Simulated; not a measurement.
# Response to strain in ZrZn2

Start from ZrZn$_{2}$ in the cubic Laves (MgCu2 type) structure (space group Fd-3m, No. 227).

```
ZrZn2
1.0
    0.00000     3.63972     3.63972
    3.63972     0.00000     3.63972
    3.63972     3.63972     0.00000
Zr Zn
2 4
Direct
  0.25000   0.25000   0.25000
  0.00000   0.00000   0.00000
  0.62500   0.12500   0.62500
  0.62500   0.62500   0.62500
  0.12500   0.62500   0.62500
  0.62500   0.62500   0.12500
```

Cartesian axes are those of the cell as printed.

Strains are applied to the cell and any free atomic positions relax; under biaxial strain the out-of-plane vector relaxes too.

Calculations: PBEsol (PAW, scalar-relativistic without spin-orbit coupling).

Notes on the quantities. pressure: mean of the normal stresses, compression positive; energy relative to the base: free energy F.

| variant | shortest interatomic distance | pressure | energy relative to the base |
|---|---|---|---|
| base | 2.574 Å | 0.0 GPa | 0 meV/atom |
| biaxial strain −4.73 %, plane normal [001], relaxed out of plane | 2.452 Å | … | +54 meV/atom |
| isotropic strain −0.38 % | 2.564 Å | 1.4 GPa | +0.8 meV/atom |
| uniaxial strain ε_xx = −3.63 % | … | … | +14 meV/atom |
| uniaxial strain ε_xx = +3.76 % | 2.574 Å | -3.9 GPa | +13 meV/atom |

**Question.** Complete the table.

**Answer.** 
- biaxial strain −4.73 %, plane normal [001], relaxed out of plane, pressure: 8.1 GPa
- uniaxial strain ε_xx = −3.63 %, shortest interatomic distance: 2.527 Å
- uniaxial strain ε_xx = −3.63 %, pressure: 4.8 GPa

Without a gap, meshes like the base's 11×11×11 leave anisotropic stresses uncertain by several tenths of a GPa, and small strain energies with them. No phonon test of stability was made. The runs are not spin-polarised, whereas ZrZn2 is a weak itinerant ferromagnet at low temperature: all values are for its non-magnetic state.
